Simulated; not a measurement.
MoTe₂ (P-6m2, No. 187, 9 atoms in the cell; start mp-1025576; a measured phase of this formula has another space group) was calculated with r²SCAN (plane waves, PAW).

Input file:

Input:
```yaml
crystal:
  lattice:
    - [3.5628508514, 0.0, 0.0]
    - [-1.7814254257, 3.0855193472, 0.0]
    - [0.0, 0.0, 31.620050211]
  atoms:
    - { symbol: Te, position: [0.0, 0.0, 0.9434015278] }
    - { symbol: Te, position: [0.0, 0.0, 0.0565984722] }
    - { symbol: Te, position: [0.3333333333, 0.6666666667, 0.7105900984] }
    - { symbol: Te, position: [0.3333333333, 0.6666666667, 0.2894099016] }
    - { symbol: Te, position: [0.3333333333, 0.6666666667, 0.1762442195] }
    - { symbol: Te, position: [0.3333333333, 0.6666666667, 0.8237557805] }
    - { symbol: Mo, position: [0.0, 0.0, 0.7671376995] }
    - { symbol: Mo, position: [0.0, 0.0, 0.2328623005] }
    - { symbol: Mo, position: [0.3333333333, 0.6666666667, 0.0] }
basis:
  ecutwfc: 560
  ecutrho_ratio: 4
  xc_grid: 3
kpoints:
  mp_grid: { grid: [12, 12, 1] }
  band_path:
    path:
      - [0.0, 0.0, 0.0]
      - [0.05, 0.0, 0.0]
      - [0.1, 0.0, 0.0]
      - [0.15, 0.0, 0.0]
      - [0.2, 0.0, 0.0]
      - [0.25, 0.0, 0.0]
      - [0.3, 0.0, 0.0]
      - [0.35, 0.0, 0.0]
      - [0.4, 0.0, 0.0]
      - [0.45, 0.0, 0.0]
      - [0.5, 0.0, 0.0]
      - [0.466667, 0.066667, 0.0]
      - [0.433333, 0.133333, 0.0]
      - [0.4, 0.2, 0.0]
      - [0.366667, 0.266667, 0.0]
      - [0.333333, 0.333333, 0.0]
      - [0.305556, 0.305556, 0.0]
      - [0.277778, 0.277778, 0.0]
      - [0.25, 0.25, 0.0]
      - [0.222222, 0.222222, 0.0]
      - [0.194444, 0.194444, 0.0]
      - [0.166667, 0.166667, 0.0]
      - [0.138889, 0.138889, 0.0]
      - [0.111111, 0.111111, 0.0]
      - [0.083333, 0.083333, 0.0]
      - [0.055556, 0.055556, 0.0]
      - [0.027778, 0.027778, 0.0]
      - [0.0, 0.0, 0.5]
      - [0.05, 0.0, 0.5]
      - [0.1, 0.0, 0.5]
      - [0.15, 0.0, 0.5]
      - [0.2, 0.0, 0.5]
      - [0.25, 0.0, 0.5]
      - [0.3, 0.0, 0.5]
      - [0.35, 0.0, 0.5]
      - [0.4, 0.0, 0.5]
      - [0.45, 0.0, 0.5]
      - [0.5, 0.0, 0.5]
      - [0.466667, 0.066667, 0.5]
      - [0.433333, 0.133333, 0.5]
      - [0.4, 0.2, 0.5]
      - [0.366667, 0.266667, 0.5]
      - [0.333333, 0.333333, 0.5]
      - [0.305556, 0.305556, 0.5]
      - [0.277778, 0.277778, 0.5]
      - [0.25, 0.25, 0.5]
      - [0.222222, 0.222222, 0.5]
      - [0.194444, 0.194444, 0.5]
      - [0.166667, 0.166667, 0.5]
      - [0.138889, 0.138889, 0.5]
      - [0.111111, 0.111111, 0.5]
      - [0.083333, 0.083333, 0.5]
      - [0.055556, 0.055556, 0.5]
      - [0.027778, 0.027778, 0.5]
    npoints: 1
hamiltonian:
  xc: r2scan
  dispersion: none
  pseudopotentials: { kind: paw }
scf:
  occupations: { method: fermi_dirac, width: 0.01 }
  convergence: { dr2_threshold: 0.0000000009 }
output:
  forces: true
  stress: true
  eigenvalues: true
  write_bands: true
```

The run printed, among other lines:

```
Crystal: 9 atoms, lattice volume = 347.607 Å³
Basis set: ecut = 560 eV, 10335 PW (Γ), exchange–correlation on 90×90×750 points (27 copies of the dense FFT grid, shifted against one another)
Bands: 83, of which v1, the nominal top of the filled ones, is band 69 counted from 1 (68 counted from 0)
Symmetry: 12 space group operations
Space group: P-6m2 (ITA 187), of the structure as read, at distance tolerance 7.0e-5 Å
k-points: 19 of 144 (time reversal used)
Functional: x = r2scan, c = r2scan; τ floored in thin density (d = 2e-4 eV/Å³)
SCF iter   1: F=—  HF=-56874.318608 eV  |F-HF|=—  |Δ(HF+E_count)|=         —  Δρ=6.54e-3  dr2=3.11e-1  dr2_τ=5.49e-2
SCF iter   2: F=—  HF=-56874.398368 eV  |F-HF|=—  |Δ(HF+E_count)|=   7.98e-2  Δρ=4.17e-3  dr2=1.11e-1  dr2_τ=1.86e-2
  ...
SCF iter  11: F=—  HF=-56874.402300 eV  |F-HF|=—  |Δ(HF+E_count)|=   1.59e-8  Δρ=3.01e-7  dr2=1.33e-9  dr2_τ=2.65e-11
SCF iter  12: F=-56874.402300 eV  HF=-56874.402300 eV  |F-HF|=1.31e-10  |Δ(HF+E_count)|=   2.78e-9  Δρ=9.42e-8  dr2=1.16e-10  dr2_τ=2.96e-12
SCF 1 converged in 12 iterations: F = -56874.402300 eV  dr2 = 1.16e-10
SCF converged after 12 iterations
Free energy (F): -56874.402300 eV
Internal energy: -56874.402300 eV  (E = F + TS)
E sigma→0 (E₀):  -56874.402300 eV
Fermi energy:    6.673376 eV
--- Forces (eV/Å), atoms counted from 1 ---
  atom   1  Te     0.00000000     0.00000000    -0.00257466
  atom   2  Te     0.00000000     0.00000000     0.00257466
  atom   3  Te     0.00000000    -0.00000000    -0.00098642
  atom   4  Te     0.00000000    -0.00000000     0.00098642
  atom   5  Te     0.00000000    -0.00000000    -0.00008294
  atom   6  Te    -0.00000000    -0.00000000     0.00008294
  atom   7  Mo     0.00000000     0.00000000     0.00047795
  atom   8  Mo     0.00000000     0.00000000    -0.00047795
  atom   9  Mo     0.00000000    -0.00000000     0.00000000
--- Stress (GPa, compression-positive) ---
        0.001369       0.000000       0.000000
        0.000000       0.001369       0.000000
        0.000000       0.000000       0.008904
  P = ⅓ Tr σ = 0.0039 GPa (0.039 kbar)
```

The PAW data were made under PBE.

Note: the cell holds a slab of three MoTe₂ layers with a wide vacuum gap to its next image, not a bulk crystal. Its volume and stress therefore include the vacuum. The level has no dispersion term, so it describes the weak binding between the layers poorly.

A start named mp-… is a Materials Project structure, which need not be a measured phase.

The program is a first-principles code.
